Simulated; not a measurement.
Base system: ZnSnP2 in the chalcopyrite structure (space group I-42d, No. 122; a = 5.702 Å, c = 11.436 Å).

(Cell as relaxed with PBE.)

Levels (PAW): PBE (420 eV, no spin-orbit coupling); r2SCAN (500 eV, no spin-orbit coupling).

Each level relaxes its own structure.

| base | PBE | r2SCAN |
|---|---|---|
| volume per atom | 23.24 Å³ | 22.60 Å³ |
| lattice parameter a | 5.702 Å | 5.650 Å |
| band gap | 0.68 eV | 1.25 eV |

One thing is altered: full substitution Sn → Sb, then cell and atoms are relaxed.

```csv
quantity,PBE,r2SCAN
c/a ratio,2.043,2.038
shortest interatomic distance,2.398 Å,2.374 Å
```

PBE's c/a ratio lies 0.005 above r2SCAN's; PBE's shortest interatomic distance lies 0.024 Å above r2SCAN's (1.0 %). Neither level is exact; r2SCAN is the comparison here, not a measurement.

Whether these cells are dynamically stable was not tested. As relaxed here, ZnSbP2 is a hypothetical phase, not in the database extracts checked. The final runs are not spin-polarised.
